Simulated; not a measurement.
Consider a 20-atom cell of (Li,Ag)NbO3 started in the LiNbO3 type structure, site fractions Li 0.750, Ag 0.250, short-range order -0.33 in the first shell of the mixed sites (0 is random, a negative value favours unlike neighbours), space group P1 at the end. Its start:

```yaml
crystal:
  lattice:
    - [2.65990, -4.60842, -0.00056]
    - [2.66127, 1.53752, 4.74880]
    - [-5.32948, -3.07728, 4.75337]
  atoms:
    - { symbol: Li, position: [0.00261, 0.43751, 0.71885] }
    - { symbol: Ag, position: [0.50019, 0.98800, 0.24266] }
    - { symbol: Li, position: [0.00516, 0.42877, 0.21801] }
    - { symbol: Li, position: [0.49553, 0.93799, 0.71615] }
    - { symbol: Nb, position: [0.99838, 0.00167, 0.99797] }
    - { symbol: Nb, position: [0.50206, 0.49253, 0.49832] }
    - { symbol: Nb, position: [0.00012, 0.99578, 0.50976] }
    - { symbol: Nb, position: [0.49933, 0.50999, 0.99307] }
    - { symbol: O, position: [0.69764, 0.22300, 0.58353] }
    - { symbol: O, position: [0.18978, 0.73049, 0.07385] }
    - { symbol: O, position: [0.18709, 0.34378, 0.46568] }
    - { symbol: O, position: [0.68546, 0.84881, 0.95512] }
    - { symbol: O, position: [0.11824, 0.05193, 0.76550] }
    - { symbol: O, position: [0.61850, 0.52882, 0.26643] }
    - { symbol: O, position: [0.80161, 0.72510, 0.57956] }
    - { symbol: O, position: [0.27795, 0.25376, 0.06426] }
    - { symbol: O, position: [0.31079, 0.83207, 0.49083] }
    - { symbol: O, position: [0.80264, 0.34275, 0.96092] }
    - { symbol: O, position: [0.92354, 0.04809, 0.26808] }
    - { symbol: O, position: [0.38338, 0.54236, 0.76304] }
```

Levels used, each named beside its values: PBE (plane waves to 420 eV, PAW); HSE06 (plane waves to 420 eV, PAW). Geometries and values that name no level are of the first. Scalar-relativistic, without spin–orbit coupling; the runs are not spin-polarised; PBE gaps are too small against experiment. Its k-point mesh 4×4×3, Fermi–Dirac width 0.01 eV. HSE06 ran on meshes of its own (3×3×2); its edges and gaps are taken over the mesh and over extra points off it, mostly where PBE has its edges.

Task: Predict the alloy's volume, bond lengths and gap.

Result: 
| Item | Result |
|---|---|
| volume per atom | 11.51 Å³ |
| Nb–O bonds | 2.027 Å on average, from 1.867 to 2.219 (24) |
| Li–Nb bonds | 3.273 Å on average, from 3.040 to 3.494 (21) |
| Li–O bonds | 2.217 Å on average, from 2.119 to 2.327 (18) |
| Ag–Nb bonds | 3.366 Å on average, from 3.296 to 3.562 (8) |
| PBE gap over the mesh and listed points off it | 2.36 eV |
| HSE06 gap (3×3×2 mesh) | 3.74 eV |
